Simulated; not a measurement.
Here is the system:

End structure of the (117) surface of germanium, 3 pairs of surface atoms bonded, Cl on a paired Ge at depth 0.8 Å, H on the other 7 dangling bonds (bottom of the slab: built like the top, H on every dangling bond, free):

```yaml
crystal:
  lattice:
    - [8.14587, 0.00000, 0.00000]
    - [2.03647, 14.54329, 0.00000]
    - [0.00000, 0.00000, 29.50000]
  atoms:
    - { symbol: Ge, position: [0.40496, 0.37934, 0.33566] }
    - { symbol: Ge, position: [0.90496, 0.38135, 0.33671] }
    - { symbol: Ge, position: [0.16303, 0.72473, 0.35100] }
    - { symbol: Ge, position: [0.47488, 0.72451, 0.35098] }
    - { symbol: Ge, position: [0.44826, 0.20887, 0.35323] }
    - { symbol: Ge, position: [0.94704, 0.21012, 0.35359] }
    - { symbol: Ge, position: [0.14152, 0.44282, 0.37373] }
    - { symbol: Ge, position: [0.63739, 0.44181, 0.37365] }
    - { symbol: Ge, position: [0.52163, 0.87600, 0.38232] }
    - { symbol: Ge, position: [0.04058, 0.87639, 0.38209] }
    - { symbol: Ge, position: [0.20448, 0.18358, 0.39968] }
    - { symbol: Ge, position: [0.70409, 0.18232, 0.40000] }
    - { symbol: Ge, position: [0.59276, 0.60289, 0.40517] }
    - { symbol: Ge, position: [0.10530, 0.60407, 0.40561] }
    - { symbol: Ge, position: [0.27296, 0.90778, 0.43097] }
    - { symbol: Ge, position: [0.77588, 0.89798, 0.42657] }
    - { symbol: Ge, position: [0.66690, 0.33319, 0.43800] }
    - { symbol: Ge, position: [0.16624, 0.33404, 0.43792] }
    - { symbol: Ge, position: [0.34531, 0.62337, 0.45592] }
    - { symbol: Ge, position: [0.84202, 0.62650, 0.45276] }
    - { symbol: Ge, position: [0.73575, 0.05865, 0.46010] }
    - { symbol: Ge, position: [0.23331, 0.06530, 0.46193] }
    - { symbol: Ge, position: [0.41176, 0.35294, 0.48291] }
    - { symbol: Ge, position: [0.91176, 0.35294, 0.48291] }
    - { symbol: Ge, position: [0.80392, 0.78431, 0.48975] }
    - { symbol: Ge, position: [0.30392, 0.78431, 0.48975] }
    - { symbol: Ge, position: [0.48039, 0.07843, 0.51025] }
    - { symbol: Ge, position: [0.98039, 0.07843, 0.51025] }
    - { symbol: Ge, position: [0.87255, 0.50980, 0.51709] }
    - { symbol: Ge, position: [0.37255, 0.50980, 0.51709] }
    - { symbol: Ge, position: [0.54821, 0.80482, 0.53989] }
    - { symbol: Ge, position: [0.05101, 0.79801, 0.53800] }
    - { symbol: Ge, position: [0.93903, 0.23934, 0.54409] }
    - { symbol: Ge, position: [0.44243, 0.23599, 0.54715] }
    - { symbol: Ge, position: [0.61771, 0.52965, 0.56221] }
    - { symbol: Ge, position: [0.11774, 0.52866, 0.56224] }
    - { symbol: Ge, position: [0.01107, 0.95536, 0.56911] }
    - { symbol: Ge, position: [0.50848, 0.96531, 0.57360] }
    - { symbol: Ge, position: [0.69149, 0.25907, 0.59478] }
    - { symbol: Ge, position: [0.17959, 0.25779, 0.59433] }
    - { symbol: Ge, position: [0.08271, 0.67977, 0.60029] }
    - { symbol: Ge, position: [0.57672, 0.68124, 0.60011] }
    - { symbol: Ge, position: [0.76281, 0.98635, 0.61792] }
    - { symbol: Ge, position: [0.24377, 0.98603, 0.61802] }
    - { symbol: Ge, position: [0.14401, 0.41885, 0.62617] }
    - { symbol: Ge, position: [0.64627, 0.41995, 0.62626] }
    - { symbol: Ge, position: [0.83682, 0.65050, 0.64563] }
    - { symbol: Ge, position: [0.33720, 0.65207, 0.64731] }
    - { symbol: Ge, position: [0.12124, 0.13760, 0.64911] }
    - { symbol: Ge, position: [0.80941, 0.13784, 0.64908] }
    - { symbol: Ge, position: [0.88033, 0.47979, 0.66448] }
    - { symbol: Ge, position: [0.37949, 0.48072, 0.66360] }
    - { symbol: H, position: [0.40093, 0.39459, 0.28345] }
    - { symbol: H, position: [0.90144, 0.39614, 0.28444] }
    - { symbol: H, position: [0.10293, 0.71074, 0.30176] }
    - { symbol: H, position: [0.54171, 0.71095, 0.30169] }
    - { symbol: H, position: [0.46132, 0.15247, 0.30841] }
    - { symbol: H, position: [0.96179, 0.15490, 0.30840] }
    - { symbol: H, position: [0.50457, 0.94834, 0.34325] }
    - { symbol: H, position: [0.02179, 0.94878, 0.34305] }
    - { symbol: H, position: [0.77998, 0.91401, 0.65681] }
    - { symbol: H, position: [0.26241, 0.91335, 0.65686] }
    - { symbol: Cl, position: [0.81913, 0.72679, 0.71079] }
    - { symbol: H, position: [0.32209, 0.70784, 0.69214] }
    - { symbol: H, position: [0.18151, 0.15204, 0.69826] }
    - { symbol: H, position: [0.74230, 0.15180, 0.69829] }
    - { symbol: H, position: [0.88352, 0.46775, 0.71680] }
    - { symbol: H, position: [0.38320, 0.46533, 0.71577] }
```

Model: 68-atom slab, 13.1 Å thick at the start with caps and adatoms (thin: gaps and levels are the slab's own), 4x2x1 mesh, Fermi-Dirac 0.025 eV, dipole correction, 8 atoms held, the rest relaxed; no symmetry held; no spin, no spin-orbit, no U. In PBE it is, or lies within 0.01 eV a 1x1 cell of, the lowest of the 3 structures of its composition computed so far; larger cells were not tried.

Problem. What is the computed gap of the slab on its k-mesh (PBE)?

Solution. 0.93 eV

Problem. Give the highest filled level below the top vacuum level at the level PBE.

Solution. 5.13 eV
